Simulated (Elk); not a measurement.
**How far to go with the basis cutoff: Cu (Fm-3m, 1 atom in the cell)**

```yaml
crystal:
  lattice:
    - [0.00000, 1.81042, 1.81042]
    - [1.81042, 0.00000, 1.81042]
    - [1.81042, 1.81042, 0.00000]
  atoms:
    - { symbol: Cu, position: [0.00000, 0.00000, 0.00000] }
```

Computed with PBE, all-electron FP-LAPW, Elk's shipped species files, default APW+lo basis run with Elk.

Base settings: xctype = 20; rgkmax = 7; stype = 3; swidth = 0.00367493 Ha; ngridk = 6 6 6.

The mesh stays at the base's, so the ladder's end is converged at best in this setting alone.

Only quantities that move along the ladder and can be compared are tabulated.

The starting cell has typed, rounded lattice constants, without a prior relaxation at this level. Its lattice was rescaled by up to half a per cent. Spin polarisation is off. Values depend on the basis (sphere radii, cutoffs, local orbitals), which need not be converged. Without a gap this mesh is coarse (it stands for a supercell whose shortest vector is 15 Å).

Steps (rgkmax): 4.14; 4.43; 4.7; 4.95; 5.19; 5.42; 5.86; 6.26; 6.64; 7; 7.34; 7.67; 8.13; 8.57; 9.26.

Problem. Does this ladder, which ends at rgkmax 9.26, reach far enough to settle which rgkmax holds the free energy within 5 meV/atom?

Solution. No: the last two steps still differ by 8.1 meV/atom, over half the tolerance, so the ladder does not show it.

```tsv
rgkmax	free energy less the last step's (meV/atom)
4.14	5239.79
4.43	3841.58
4.7	2817.68
4.95	2032.40
5.19	1600.92
5.42	1216.82
5.86	710.28
6.26	438.82
6.64	252.71
7	143.47
7.34	90.80
7.67	53.41
8.13	21.30
8.57	8.13
9.26	0.00
```
